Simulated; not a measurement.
Take Ge in the diamond structure (space group Fd-3m, No. 227; a = 5.700 Å) as the base. Axes: x, y, z lie along the cube axes.

The change: a pure shear with ε_yz = ε_zy = -0.0112, atoms relaxed at fixed cell.

Levels (PAW): PBE-D3(BJ) (420 eV, no SOC); r2SCAN (500 eV, without spin-orbit coupling).

The geometry is relaxed with PBE-D3(BJ).

```
Property                   Value
------------------------  ------
PBE-D3(BJ) gap character  absent
PBE-D3(BJ) band gap         zero
```

**Question.** How does going to r2SCAN change the gap character and band gap?

**Answer.** The gap character changes from absent to direct at Γ; the band gap changes from zero to 0.10 eV.

The other levels were not relaxed again; they use the same geometry. Each relaxation kept the symmetry of its starting cell; stability was not tested. The base started in C2/m and relaxed to Fd-3m at this level. A zero or small gap at this level can be the functional's error rather than a property of the material. k-point labels follow each cell's own Brillouin zone.
